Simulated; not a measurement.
Data:

```
CSi
1.0
   -0.00443     2.17341     2.18193
    2.17341    -0.00443     2.18193
    2.16898     2.16898     0.00000
Si C
1 1
Direct
  0.25021   0.25021   0.24979
  0.99979   0.99979   0.00021
```

The numbers are results of PBEsol with spin-orbit coupling, rigid bands (plane waves, PAW), not measurements. Condition of this run: uniaxial stress along [110] of 2 GPa (compression positive) (the target of the relaxation). Geometry: cell and atoms relaxed with PBEsol, then loaded as said.

### Question
What conductivity effective mass do dilute holes have at 300 K?

### Answer
0.67 (x), 0.67 (y), 0.73 (z) mₑ, from the diagonal of the conductivity tensor along the cube axes. Under this stress x and y are not principal axes: the tensor has a large xy part, and holes are much lighter along [110] than along [1-10].

### Question
Predict the electron conductivity mass (n e² τ/σ) at 300 K, by direction if it differs.

### Answer
0.32 (x), 0.32 (y), 0.25 (z) mₑ.

### Question
And the band gap?

### Answer
1.20 eV at this level; semilocal functionals usually fall short of the measured gap.

Rigid bands, one relaxation time for all states, no polarons.
